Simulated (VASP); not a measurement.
**Sn: energy against volume**

Sn (diamond, Fd-3m, 34.932 Å³/atom and stress up to 0.04 GPa in the relaxed cell, cube axes along x, y and z) under an equal strain ε along all three axes. PBEsol in VASP (plane waves, PAW), 480 eV, 8×8×8 Γ-centred mesh, Methfessel-Paxton smearing 0.10 eV; ions are relaxed, or left where forces stay under 0.02 eV/Å, within the symmetry of each cell.

Here V stands for volume and E for E less E0.

```csv
volume (Å³/atom),E less E0 (meV/atom),pressure (GPa)
31.8818,?,?
32.8780,17.90,2.92
33.3838,9.83,2.09
33.8948,4.22,1.32
34.4110,1.00,0.61
34.9323,0.00,-0.04
35.4589,1.04,-0.63
35.9908,3.97,-1.17
36.5280,8.68,-1.66
37.0705,15.03,-2.12
```

Fit E of the 9 rows that show it with the third-order Birch-Murnaghan form, a cubic in V^(-2/3). With u = V^(-2/3) - 0.0936, the rows have u = 0.0038383, 0.0028516, 0.0018798, 0.0009225, -0.0000203, -0.0009491, -0.0018642, -0.0027658, -0.0036542. Least squares gives E = -0.001 + 11.8·u + 1169841·u² + 11170491·u³. Residuals (row less fit): -0.011, 0.026, -0.009, -0.014, 0.001, 0.008, 0.000, 0.001, -0.002; standard error 0.015 (degrees of freedom: 5). Its minimum lies at u = -0.0000050, so V0 = (0.0935950)^(-3/2) = 34.92. There d²E/du² = 2339000 and d³E/du³ = 6.702e7, so B0 = (4/9) × 34.92^(-7/3) × 2339000 × 0.160218 = 41.8 GPa (the last factor turns the table's units into GPa), and B0' = 4 + (2/3) × 0.0935950 × (6.702e7)/2339000 = 5.8. B0' rests on the cubic coefficient alone and has a standard error of 0.1 from these residuals.

Q: What does the fit predict for E at V = 31.8818, and how far is the calculated value from it?

A: u = 0.0058576, so E = -0.001 + 11.8 × 0.0058576 + 1169841 × 0.0058576² + 11170491 × 0.0058576³ = 42.452 meV/atom. The calculation gives 41.86 meV/atom, 0.592 meV/atom below the prediction (1.4 % of the range of E in the table). The row lies outside the fitted rows, so this is an extrapolation. From the scatter of the fitted rows alone, a prediction at this place has a standard error of 0.072 meV/atom, so the miss is 8.2 times that. That doesn't make it a failure of the Birch-Murnaghan form: grey tin has no gap here, and on a single 8×8×8 mesh, bands that cross the Fermi level at a few k-points can shift the energy by as much. Denser meshes would have to tell the two apart.

This level leaves no gap over 0.05 eV at strain -3.00, -2.00, -1.50, -1.00, -0.50, 0.00, 0.50, 1.00, 1.50, 2.00 %. Other structures, which can take over under pressure, weren't tried. The same form fitted to the pressure column gives B0' = 5.5; series where the two differ by over 0.4 aren't shown. Sn is here grey tin, stable below 13 °C. Rows are the converged runs of the series near zero and its far end, less any whose ions stayed unrelaxed beside relaxed ones; series whose fitted rows scatter by over a few per cent of the range, as at a crossing or softening among them, aren't shown in this form.
